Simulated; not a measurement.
The reference is TiSe₂ in the CdI2 type structure (space group P-3m1, No. 164; a = 3.542 Å, c = 6.071 Å; layered, stacked along the Cartesian z axis; relaxed with 0.1 eV smearing).

Level of theory: r2SCAN+rVV10 (PAW; 500 eV plane waves; no SOC).

Before the change:

| Item | Result |
|---|---|
| Band gap | zero |
| Gap character | absent |

Perturbation: every lattice vector is stretched by 5.81 %, atoms relaxed at fixed cell.

**Question.** Predict the new energy relative to the base.

**Answer.** The energy goes up by 73 meV/atom.

**Question.** How does this affect the band gap?

**Answer.** The band gap changes from zero to 0.28 eV.

**Question.** What happens to the gap character?

**Answer.** The gap character goes from absent to indirect, Γ → L.

The cells carry an imposed strain or load. Stability against distortions was not tested. The final runs are not spin-polarised. The zero or small gap of TiSe2 can change with the level of theory.
